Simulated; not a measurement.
# CdI2, response to strain

Consider CdI2 in the CdI2 type structure (space group P-3m1, No. 164; a = 4.153 Å, c = 6.554 Å; layered, stacked along the Cartesian z axis). Axes: x lies along a and z along c of the hexagonal cell.

Strains are applied to the cell and any free atomic positions relax; under biaxial strain the out-of-plane vector relaxes too; under stress the whole cell relaxes.

Calculations: PBEsol-D3(BJ), no spin-orbit coupling, earlier PAW set.

```json
[
 {"change": "base", "band gap": "2.17 eV", "volume per atom": "32.62 Å³", "gap character": "indirect, K–Γ (77 % along) → k = (0, 0.444, -0.400) in the run's primitive reciprocal basis"},
 {"change": "biaxial strain −2.12 %, plane normal [001], relaxed out of plane", "band gap": "2.02 eV", "volume per atom": "31.80 Å³", "gap character": "indirect, A → k = (0, 0.444, 0.400) in the run's primitive reciprocal basis"},
 {"change": "biaxial strain −0.57 %, plane normal [001], relaxed out of plane", "band gap": "2.15 eV", "volume per atom": "32.40 Å³", "gap character": "indirect, k = (0, 0.111, -0.200) in the run's primitive reciprocal basis → k = (0, 0.444, 0.400) in the run's primitive reciprocal basis"},
 {"change": "uniaxial strain ε_xx = −4.42 %", "band gap": "1.86 eV", "volume per atom": "31.18 Å³", "gap character": "indirect, A → k = (0.444, 0, 0.400) in the run's primitive reciprocal basis"},
 {"change": "uniaxial strain ε_xx = −1.76 %", "band gap": "2.07 eV", "volume per atom": "32.05 Å³", "gap character": "indirect, k = (0, 0.111, 0.200) in the run's primitive reciprocal basis → k = (0.444, 0, 0.400) in the run's primitive reciprocal basis"},
 {"change": "uniaxial strain ε_xx = −0.86 %", "band gap": "2.13 eV", "volume per atom": "32.34 Å³", "gap character": "indirect, k = (0, 0.111, 0.200) in the run's primitive reciprocal basis → k = (0.444, 0, 0.400) in the run's primitive reciprocal basis"},
 {"change": "uniaxial strain ε_yy = +5.33 %", "band gap": "2.16 eV", "volume per atom": "34.36 Å³", "gap character": "indirect, Γ–C (23 % along) → k = (0.444, 0, 0.400) in the run's primitive reciprocal basis"},
 {"change": "uniaxial strain ε_zz = +2.33 %", "band gap": "2.18 eV", "volume per atom": "33.38 Å³", "gap character": "indirect, k = (0, 0.111, 0.200) in the run's primitive reciprocal basis → k = (0, 0.444, -0.400) in the run's primitive reciprocal basis"},
 {"change": "tensor shear ε_yz = +2.93 %", "band gap": "2.11 eV", "volume per atom": "32.59 Å³", "gap character": "indirect, A → k = (0, 0.444, -0.400) in the run's primitive reciprocal basis"},
 {"change": "uniaxial stress, 1 GPa compression along x", "band gap": "2.03 eV", "volume per atom": "32.29 Å³", "gap character": "indirect, Γ–M₂ (31 % along) → k = (0.444, 0, 0.400) in the run's primitive reciprocal basis"}
]
```

Spin-orbit coupling, missing from the scalar runs, can matter with I. Stability under load was not tested beyond the relaxation. k-point labels follow each cell's own Brillouin zone. Band edges are the extremes over sampled points only (a 9×9×5 mesh and a band path), so their positions are approximate, and small jumps between rows, or gap changes of about 0.01 eV, may come from the sampling.
